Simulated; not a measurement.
Here is the system:

```
ZnSiP2
1.0
   -2.67644     2.67644     5.22279
    2.67644    -2.67644     5.22279
    2.67644     2.67644    -5.22279
Zn Si P
2 2 4
Cartesian
  0.00000   2.67644   2.61140
  0.00000   0.00000   0.00000
  2.67644   0.00000   2.61140
  0.00000   0.00000   5.22279
  1.33822   1.41570  -1.30570
  1.33822   1.26074   3.91709
  3.93718   1.33822   1.30570
 -1.26074   1.33822   6.52849
```

No spin polarisation.

A single point on ZnSiP2, its geometry relaxed with PBEsol.

The values are results of r2SCAN (plane waves to 500 eV, PAW, scalar-relativistic without spin-orbit coupling), earlier PAW set, not measurements. k-mesh 9×9×9 (Γ-centred); smearing 0.05 eV (Fermi–Dirac).

Task: Predict the band gap, gap character and width of the top valence band.

Result: 
```json
{
 "band_gap": "1.52 eV",
 "gap_character": "direct at Γ",
 "width_of_the_top_valence_band": "1.32 eV"
}
```

Single points use the geometry relaxed with PBEsol. Stability against distortions was not tested. The cell is ZnSiP2 in the chalcopyrite structure (space group I-42d, No. 122).

The program is a first-principles code.
